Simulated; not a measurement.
The reference is SrTiO$_{3}$ (space group I4/mcm, No. 140; a = 5.487 Å, c = 7.809 Å).

Calculations: PBEsol (PAW; 420 eV plane waves; spin-orbit coupling left out).

Base values:

The band gap comes out as 1.97 eV and the gap character comes out as indirect, Γ–X (29 % along) → Γ.

Now apply this change: the cell is scaled by 1.0033 in all directions, atoms relaxed at fixed cell.

Question: What does the calculation give for the energy relative to the base after the change?

Answer: The energy rises by 0.7 meV/atom.

Question: Predict the new band gap.

Answer: The band gap drops by 0.03 eV, from 1.97 eV to 1.94 eV.

Question: Predict the new gap character.

Answer: The gap character is still indirect, Γ–X (29 % along) → Γ.

The reference cell is relaxed; only the scaled cell carries an imposed strain. Stability against distortions was not tested. The final runs are not spin-polarised. This is not the structure that SrTiO3 has at room temperature and ambient pressure.
